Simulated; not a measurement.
## Response to strain in AlN

The reference is AlN in the wurtzite structure (space group P6_3mc, No. 186).

```xyz
4
Lattice="3.0888 0.0000 0.0000 -1.5444 2.6750 0.0000 0.0000 0.0000 4.9433" Properties=species:S:1:pos:R:3 pbc="T T T"
Al     0.0000     1.7833     0.0000
Al     1.5444     0.8917     2.4717
N      0.0000     1.7833     1.8883
N      1.5444     0.8917     4.3599
```

Cartesian axes are those of the cell as printed.

The cell is strained along z with its other strains held at zero, and any free atomic positions relax.

The values are results of Kohn–Sham DFT with the LDA functional, run with PAW and 420 eV plane waves, scalar-relativistic without spin-orbit coupling, not measurements.

| uniaxial strain ε_zz (%) | band gap (eV) |
|---|---|
| 0 | 4.42 |
| 0.6 | 4.40 |
| 1.2 | 4.37 |
| 1.8 | ? |
| 2.4 | 4.32 |
| 3 | 4.26 |

Problem. Fit E_g = E₀ + Dε (ε in %) to the rows shown and predict the withheld row.

Solution. Least squares on the printed values gives E₀ = 4.43 eV, D = -51.2 meV per % of strain (largest residual 0.02 eV); this predicts 4.34 eV, and the run gives 4.35 eV. The gap falls distinctly faster between 2.4 and 3% than before, so D is an average over this range and steeper than the slope at small strain.

Whether these cells are dynamically stable was not tested.
